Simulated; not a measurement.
# SnSe2 under a change: biaxial strain +1.00 %, plane normal [001], relaxed out of plane

The reference is SnSe$_{2}$ in the CdI2 type structure (space group P-3m1, No. 164; a = 3.794 Å, c = 5.744 Å; layered, stacked along the Cartesian z axis). Axes: x lies along a and z along c of the hexagonal cell.

Perturbation: biaxial strain +1.00 %, plane normal [001], relaxed out of plane (Cartesian); in-plane vectors clamped, the third vector and the atoms free.

Computed with an electronic-structure code, PBEsol-D3(BJ), PAW, cutoff 420 eV, no spin-orbit coupling. Γ-centred 10×10×6 mesh, Fermi–Dirac width 0.05 eV.

The space group remains P-3m1 (No. 164) and the shortest interatomic distance goes up by 0.010 Å (2.704 Å → 2.714 Å). The pressure (mean of the normal stresses, compression positive) goes from zero to -0.7 GPa and the band gap remains zero. The out-of-plane strain amounts to -1.44 % (rough) and the mean in-plane stress (compression positive) is -1.0 GPa (rough).

The mesh was chosen for an insulator and is coarse for the gapless case. Without a gap, meshes like the base's 10×10×6 leave anisotropic stresses uncertain by several tenths of a GPa, and small strain energies with them. No phonon test of stability was made. All final runs are without spin polarisation. Gaps under 0.05 eV, about the width of the smearing, are given as zero. The zero or small gap of SnSe2 can change with the level of theory.
